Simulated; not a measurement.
Input:

```xyz
6
Lattice="4.7599 0.0000 0.0000 0.0000 4.7599 0.0000 0.0000 0.0000 3.0788" Properties=species:S:1:pos:R:3 pbc="T T T"
Sn     2.3800     2.3800     1.5394
Sn     0.0000     0.0000     0.0000
O      1.4465     1.4465     0.0000
O      3.3134     3.3134     0.0000
O      3.8264     0.9335     1.5394
O      0.9335     3.8264     1.5394
```

No spin polarisation.

Calculations: r2SCAN, no SOC. Settings: 7×7×10 k-points, 0.05 eV Fermi–Dirac smearing.

**Question.** Predict the stress (xx, yy, zz, yz, xz, xy; compression positive).

**Answer.** (6.40, 6.40, 18.76, 0.00, 0.00, 0.00) GPa.

**Question.** Estimate the hole mass.

**Answer.** 1.8 mₑ along z, 1.2 mₑ across (at Γ).

The levels and masses belong to the bands next to the band gap. The cells carry an imposed strain or load. Effective masses come from finite differences of ±0.01 Å⁻¹. No phonon test of stability was made. The cell was made from SnO2 in the rutile structure (space group P4_2/mnm, No. 136) by this change: uniaxial strain ε_zz = −3.81 %.
